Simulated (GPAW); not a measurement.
## Input and output of a self-consistent single point for ZnS (R3m, 2 atoms in the cell) (GPAW)

Method: PBE, GPAW PAW datasets PBE (gpaw-data 1.0.1) (plane waves; GPAW).

Input as run:

```python
from ase import Atoms
from ase.units import GPa
from gpaw import GPAW

atoms = Atoms(['Zn', 'S'],
              cell=[[0.000000, 2.718525, 2.718525],
                    [2.718525, 0.000000, 2.718525],
                    [2.718525, 2.718525, 0.000000]],
              scaled_positions=[[0.005309, 0.005309, 0.005309],
                                [0.250000, 0.250000, 0.250000]],
              pbc=True)

calc = GPAW(mode={'name': 'pw', 'ecut': 800},
            xc='PBE',
            kpts={'size': (4, 4, 4), 'gamma': True},
            occupations={'name': 'fermi-dirac', 'width': 0.02},
            nbands=-6,
            convergence={'bands': -4},
            symmetry={'symmorphic': False, 'tolerance': 0.0005},
            maxiter=120,
            txt='-')

atoms.calc = calc

energy = atoms.get_potential_energy()
print('Energy (eV):', round(energy, 6))
forces = atoms.get_forces()
print('Forces (eV/Ang):')
print(forces.round(5))
stress = atoms.get_stress()
print('Stress (GPa, Voigt):', (stress / GPa).round(4))
```

Log, with long lists cut:

```
Input parameters:
  convergence: {bands: -4}
  kpts: {gamma: True,
         size: (4, 4, 4)}
  maxiter: 120
  mode: {ecut: 800,
         name: pw}
  nbands: -6
  occupations: {name: fermi-dirac,
                width: 0.02}
  symmetry: {symmorphic: False,
             tolerance: 0.0005}
  xc: PBE

species:
  Zn:
    name: Zinc
    Z: 30.0
    valence: 12
    core: 18
    charge: 0.0
    file: Zn.PBE.gz

    # Using partial waves for Zn as LCAO basis

  S:
    name: Sulfur
    Z: 16.0
    valence: 6
    core: 10
    charge: 0.0
    file: S.PBE.gz

    # Using partial waves for S as LCAO basis

Reference energy: -59718.946550  # eV

Spin-paired calculation

Convergence criteria:
 Maximum [total energy] change in last 3 cyles: 0.0005 eV / valence electron
 Maximum integral of absolute [dens]ity change: 0.0001 electrons / valence electron
 Maximum integral of absolute [eigenst]ate change: 4e-08 eV^2 / valence electron
 Maximum number of scf [iter]ations: 120

Symmetries present (total): 6
Symmetries with fractional translations: 0
64 k-points: 4 x 4 x 4 Monkhorst-Pack grid + [1/8,1/8,1/8]
13 k-points in the irreducible part of the Brillouin zone
       k-points in crystal coordinates                weights
   0:     0.00000000    0.00000000    0.00000000          1/64
   1:     0.25000000    0.00000000   -0.25000000          6/64
   2:     0.25000000    0.00000000    0.00000000          6/64
   [... 7 lines left out ...]
          ...
  12:     0.50000000    0.50000000    0.50000000          1/64

Wave functions: Plane wave expansion
  Cutoff energy: 800.000 eV
  Number of coefficients (min, max): 2045, 2085
  Pulay-stress correction: 0.000000 eV/Ang^3 (de/decut=0.000000)

Occupation numbers: Fermi-Dirac:
  width: 0.0200  # eV

Eigensolver

Densities:
  Coarse grid: 27*27*27 grid
  Fine grid: 54*54*54 grid
  Total Charge: 0.000000

Density mixing:
  Method: separate
  Backend: pulay
  Linear mixing parameter: 0.05
  old densities: 5
  Damping of long wavelength oscillations: 50

Hamiltonian:
  XC and Coulomb potentials evaluated on a 54*54*54 grid
  External potential:
    NoExternalPotential

XC parameters: PBE with 2 nearest neighbor stencil

Number of atoms: 2
Number of atomic orbitals: 13
Number of bands in calculation: 15
Number of valence electrons: 18
Bands to converge: 11

Density initialized from atomic densities
  13 bands from LCAO basis set
  2 bands from random numbers

Atomic positions and initial magnetic moments

Positions:
   0 Zn     0.028865    0.028865    0.028865    ( 0.0000,  0.0000,  0.0000)
   1 S      1.359263    1.359263    1.359263    ( 0.0000,  0.0000,  0.0000)

Unit cell:
           periodic     x           y           z      points  spacing
  1. axis:    yes    0.000000    2.718525    2.718525    27     0.1163
  2. axis:    yes    2.718525    0.000000    2.718525    27     0.1163
  3. axis:    yes    2.718525    2.718525    0.000000    27     0.1163

  Lengths:   3.844575   3.844575   3.844575
  Angles:   60.000000  60.000000  60.000000

Effective grid spacing dv^(1/3) = 0.1269

     iter     time        total  log10-change:
                         energy   eigst   dens
iter:   1 --:--:--    -7.194019   +0.94
iter:   2 --:--:--    -7.160632   +0.22  -1.16
iter:   3 --:--:--    -6.880579   -0.80  -1.20
iter:   4 --:--:--    -6.894916   -1.59  -1.50
iter:   5 --:--:--    -6.932824   -1.48  -1.61
iter:   6 --:--:--    -6.914213   -3.15  -2.21
iter:   7 --:--:--    -6.925565   -3.48  -2.29
iter:   8 --:--:--    -6.878889   -1.96  -2.23
iter:   9 --:--:--    -6.879243   -3.17  -3.13
iter:  10 --:--:--    -6.879278c  -4.14  -3.27
iter:  11 --:--:--    -6.879508c  -4.04  -3.31
iter:  12 --:--:--    -6.879321c  -4.61  -3.46
iter:  13 --:--:--    -6.879321c  -4.93  -4.04c
iter:  14 --:--:--    -6.879317c  -5.57  -4.17c
iter:  15 --:--:--    -6.879315c  -6.09  -4.23c
iter:  16 --:--:--    -6.879316c  -6.87  -4.39c
iter:  17 --:--:--    -6.879315c  -6.88  -4.41c
iter:  18 --:--:--    -6.879316c  -7.17  -4.55c
iter:  19 --:--:--    -6.879315c  -6.70  -4.52c
iter:  20 --:--:--    -6.879315c  -7.78c -5.21c

Converged after 20 iterations.

Dipole moment: (-3.310994, -3.310994, -3.310994) |e|*Ang

Energy contributions relative to reference atoms: (reference = -59718.946550)

Kinetic:        +10.452436
Potential:       -8.894118
External:        +0.000000
XC:              -8.518737
Entropy (-ST):   -0.000000
Local:           +0.081104
SIC:             +0.000000
--------------------------
Free energy:     -6.879315
Extrapolated:    -6.879315

Showing only first 2 kpts
 Kpt  Band  Eigenvalues  Occupancy
  0     7      3.60451    2.00000
  0     8      3.60451    2.00000
  0     9      5.59375    0.00000
  0    10      9.92935    0.00000

  1     7      1.15106    2.00000
  1     8      2.67544    2.00000
  1     9      8.31267    0.00000
  1    10     10.16450    0.00000

Fermi level: 4.17514

Gap: 1.989 eV
Transition (v -> c):
  (s=0, k=0, n=8, [0.00, 0.00, 0.00]) -> (s=0, k=0, n=9, [0.00, 0.00, 0.00])
No difference between direct/indirect transitions
Energy (eV): -6.879315

Forces in eV/Ang:
  0 Zn   -0.18004   -0.18004   -0.18004
  1 S     0.17911    0.17911    0.17911

Stress tensor:
    -0.004132    -0.004175    -0.004175
    -0.004175    -0.004132    -0.004175
    -0.004175    -0.004175    -0.004132
Stress (GPa, Voigt): [-0.662 -0.662 -0.662 -0.669 -0.669 -0.669]
```

The run converged in 20 iterations. GPAW prints stress with tension positive.

The starting cell has typed, rounded lattice constants, without a prior relaxation at this level. Its lattice was rescaled by up to half a per cent. One atom was moved a little off its site on purpose.
